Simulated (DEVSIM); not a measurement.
Device: Au/SiO2/p-GaSb capacitor, at 400 K.

```
layer (left to right)  material  thickness (nm)  Na (cm⁻³)
---------------------  --------  --------------  ---------
1                          SiO2            12.0          -
2                          GaSb             390     2.4e18
```

Metal gate on the left, work function 5.1 eV. Fixed charge at the semiconductor interface -1.4e11 cm⁻² (in units of +e); interface traps 2.2e10 cm⁻² eV⁻¹, uniform in energy, neutral level at 0.5 of the gap above the valence band.

The device is made up for the run: typed textbook-type constants, with dimensions and the other settings drawn at random. Values at 300 K; Nc and Nv go as T^1.5, mobilities as T to minus their exponent, the gap by Varshni's rule with the affinity fixed.

```
parameter         SiO2     GaSb
----------------  ----  -------
gap (eV)             9    0.726
affinity (eV)      0.9     4.06
permittivity       3.9     15.7
Nc (cm⁻³)            -   2.1e17
Nv (cm⁻³)            -   1.8e19
Varshni α (eV/K)     -  0.00042
Varshni β (K)        -      140
```

Model (solved in DEVSIM): 1D Poisson equation in equilibrium, Boltzmann statistics, complete ionisation; no quantum confinement or tunnelling. Metal contacts follow the ideal Schottky-Mott rule: no Fermi-level pinning, no interface dipoles.

Base results: flat-band voltage (V) 0.51; minimum of the low-frequency capacitance (μF/cm²) 0.208; capacitance of the dielectric stack (μF/cm²) 0.288.

Task: What follows from this one change: gate work function 5.1 → 5.4 eV?

Result: flat-band voltage 0.51 → 0.81 V; minimum of the low-frequency capacitance little changed (0.208 μF/cm²); capacitance of the dielectric stack little changed (0.288 μF/cm²).

Task: What follows from this one change: temperature 400 → 500 K?

Result: flat-band voltage 0.51 → 0.59 V; minimum of the low-frequency capacitance 0.208 → 0.214 μF/cm²; capacitance of the dielectric stack little changed (0.288 μF/cm²).

Task: What follows from this one change: fixed charge -1.4e+11 → 8.8e+11 cm^-2?

Result: flat-band voltage 0.51 → -0.06 V; minimum of the low-frequency capacitance little changed (0.208 μF/cm²); capacitance of the dielectric stack little changed (0.288 μF/cm²).

Task: What follows from this one change: SiO2 thickness 0.012 → 0.0048 μm?

Result: flat-band voltage 0.51 → 0.47 V; minimum of the low-frequency capacitance 0.208 → 0.368 μF/cm²; capacitance of the dielectric stack 0.288 → 0.719 μF/cm².
